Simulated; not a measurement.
**Several settings converged on SrGaGe (P-6m2, 3 atoms in the cell)**

```xyz
3
Lattice="4.2566 0.0000 0.0000 -2.1283 3.6863 0.0000 0.0000 0.0000 4.6976" Properties=species:S:1:pos:R:3 pbc="T T T"
Sr     0.0000     0.0000     0.0000
Ga     0.0000     2.4576     2.3488
Ge     2.1283     1.2288     2.3488
```

Base method: LDA (PW92), default PAW files made with PBE (plane waves).

Base settings: basis.ecutwfc = 30.9 Ry; kpoints.mp_grid.grid = 9 9 7; hamiltonian.xc = lda; hamiltonian.pseudopotentials = {kind: paw} (the program's default PAW files); scf.occupations.method = gaussian; scf.occupations.width = 0.0073 Ry.

Core times come from one kind of shared machine, to one figure; runs under 30 s give none.

**Zone-centre phonons against the cutoff**

In this ladder: phonons.method = dfpt.

The mesh stays at the base's, so the ladder's end is converged at best in this setting alone.

Frequencies are those of the unrelaxed cell, without the LO-TO term of polar crystals. Negative values stand for imaginary frequencies: at this level and lattice, the symmetric P-6m2 structure is a saddle point, not a minimum, so a relaxation from a moved atom need not return to it.

Only quantities that move along the ladder and can be compared are tabulated.

| basis.ecutwfc | highest zone-centre frequency (cm⁻¹) | lowest optical frequency (cm⁻¹) | core time / last (rough) |
|---|---|---|---|
| 15.4 Ry | 201.8 | -48.2 | 0.4 |
| 18.4 Ry | 269.1 | -62.8 | 0.2 |
| 21.7 Ry | 248.7 | -56.7 | 0.3 |
| 26.1 Ry | 252.6 | -58.2 | 0.4 |
| 30.9 Ry | 252.7 | -57.9 | 0.5 |
| 46.3 Ry | 252.7 | -57.9 | 1 |

Coarsest basis.ecutwfc that holds the highest zone-centre frequency within 5 cm⁻¹ of the last step, with all finer ones: 21.7 Ry, at about 0.3 of the last step's time; the step before is off by 16 cm⁻¹.

Coarsest basis.ecutwfc that holds the lowest optical frequency within 2 cm⁻¹ of the last step, with all finer ones: 21.7 Ry, at about 0.3 of the last step's time; the step before is off by 5.0 cm⁻¹.

**The force threshold of a relaxation**

On SrGaGe (P3m1, 3 atoms in the cell): one atom moved by 0.15 angstrom.

In this ladder: relax = atoms.

The mesh stays at the base's, so the ladder's end is converged at best in this setting alone.

Only quantities that move along the ladder and can be compared are tabulated.

```tsv
relax.f_tol	free energy less the last step's (meV/atom)	largest force left (eV/Å)	relaxation steps	core time / last (rough)
0.2 eV/Å	6.86	0.0743	2	–
0.05 eV/Å	0.00	0.0008	10	0.7
0.02 eV/Å	0.00	0.0079	9	0.8
0.005 eV/Å	0.00	0.0021	12	0.8
0.001 eV/Å	0.00	0.0007	12	1
```

Coarsest relax.f_tol that holds the largest force left within 0.02 eV/Å of the last step, with all finer ones: 0.05 eV/Å; the step before is off by 0.074 eV/Å.

Coarsest relax.f_tol that holds the free energy within 1 meV/atom of the last step, with all finer ones: 0.05 eV/Å; the step before is off by 6.9 meV/atom.

On the base run: the starting cell comes from a database of computed structures (which also holds hypothetical and non-ambient phases and stackings), without a prior relaxation at this level. Its lattice was rescaled by up to half a per cent.

Keys are those of the program.
